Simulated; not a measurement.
Run on LaAl₂BRu₂ (P4/mmm, 6 atoms in the cell): zone-centre phonon calculation.

Computed with LDA (PW92), PAW files made with PBE (plane waves).

```xyz
6
Lattice="4.2294 0.0000 0.0000 0.0000 4.2294 0.0000 0.0000 0.0000 5.6799" Properties=species:S:1:pos:R:3 pbc="T T T"
La     0.0000     0.0000     2.8400
Al     2.1147     2.1147     4.2359
Al     2.1147     2.1147     1.4440
B      0.0000     0.0000     0.0000
Ru     2.1147     0.0000     0.0000
Ru     0.0000     2.1147     0.0000
```

Reference input (self-consistent single point, DFT, PBEsol, plane waves, PAW files made with PBE): basis.ecutwfc = 30.9 Ry; kpoints.mp_grid.grid = 5 5 4; hamiltonian.xc = pbesol; hamiltonian.pseudopotentials = {kind: paw} (the program's default PAW files); scf.occupations.method = gaussian; scf.occupations.width = 0.0037 Ry. This run's input differs from it in these lines:

Input:
```diff
@@ -18,3 +18,3 @@
 hamiltonian:
-  xc: pbesol
+  xc: lda
   pseudopotentials: { paw: { folder: ./paw }, kind: paw }
@@ -22,6 +22,4 @@
   occupations: { method: gaussian, width: 0.0037 Ry }
-output:
-  forces: true
-  eigenvalues: true
-  stress: true
+phonons:
+  method: dfpt
```

Output, abridged:

```
SCF iter   1: F=—  HF=-18787.245920 eV  |F-HF|=—  |Δ(HF+E_count)|=         —  Δρ=3.68e-1  dr2=3.26e2  ethr=3.10e-3  ⟨swp⟩=6.4  Hψ=7293  notcnv=0
all-band conjugate gradients solve this SCF's bands
automatic band count: the SCF goes on with 38 bands, as 32 were too few: they end inside the smearing window of the response
preconditioner: auto → Kerker (q_TF=auto, 2.440 Å⁻¹)
   [... lines left out ...]
SCF iter  13: F=—  HF=-18772.050179 eV  |F-HF|=—  |Δ(HF+E_count)|=   1.63e-6  Δρ=6.39e-6  dr2=6.79e-8  ethr=4.08e-9  ⟨swp⟩=2.0  Hψ=1485  notcnv=0  defer=106
SCF iter  14: F=—  HF=-18772.050179 eV  |F-HF|=—  |Δ(HF+E_count)|=   1.33e-8  Δρ=2.33e-6  dr2=1.16e-8  ethr=1.31e-10  ⟨swp⟩=2.0  Hψ=1195  notcnv=0  defer=106
SCF iter  15: F=—  HF=-18772.050179 eV  |F-HF|=—  |Δ(HF+E_count)|=   2.77e-9  Δρ=4.05e-7  dr2=4.18e-10  ethr=2.23e-11  ⟨swp⟩=2.0  Hψ=1370  notcnv=0  defer=106
SCF iter  16: F=-18772.050179 eV  HF=-18772.050179 eV  |F-HF|=3.64e-12  |Δ(HF+E_count)|=  6.91e-11  Δρ=5.09e-8  dr2=3.10e-12  ethr=1.00e-12  ⟨swp⟩=12.7  Hψ=6391  notcnv=0
SCF 1 converged in 16 iterations: F = -18772.050179 eV  dr2 = 3.10e-12
DFPT response loops at Γ: preconditioner auto → Kerker (q_TF=auto, 2.440 Å⁻¹) (partly filled bands, converged f_vac=0.000) …
Free energy (F): -18772.050179 eV
Internal energy: -18772.047452 eV  (E = F + TS)
E sigma→0 (E₀):  -18772.048815 eV
Entropy (-TS):   -0.002727 eV (-0.454 meV/atom)
Fermi energy:    12.781633 eV
--- Phonons (Γ-DFPT): 9 representative perturbations + reference, on 27 of 100 k-points (Σ response iterations 30) ---
  k mesh reduced under 4 symmetry operations, with k and −k counted as one. Each operation leaves every solved displacement unchanged or reverses it
  ASR residual: 5.713e-5 → 0.000e0 eV/Å²; symmetrization residual: 6.326e-6 eV/Å²
  ASR residual per site (eV/Å²): 5.71e-5 5.01e-6 5.01e-6 4.46e-6 5.60e-5 5.60e-5
  Γ frequencies (cm⁻¹): 0.00 0.00 0.00 89.72 103.46 103.46 158.31 158.31 159.73 271.99 274.26 274.26 286.78 286.78 360.97 371.74 520.57 520.57
  non-analytic LO–TO correction: not included (Born effective charges unavailable; polar crystals: no LO–TO splitting at Γ)
```

The run converged in 16 iterations. 

Summary of the result:
- Free energy E − TS (on the zero of these files): -18772.0502 eV
- Fermi level (on the code's own zero): 12.78 eV
- Zone-centre frequencies (cm⁻¹; negative means imaginary): 0, 0, 0, 90, 103, 103, 158, 158, 160, 272, 274, 274, 287, 287, 361, 372, 521, 521

The starting cell comes from a database of computed structures (which also holds hypothetical and non-ambient phases and stackings), without a prior relaxation at this level. Spin polarisation is off.

Cost on one core of a shared machine: roughly 2 min.
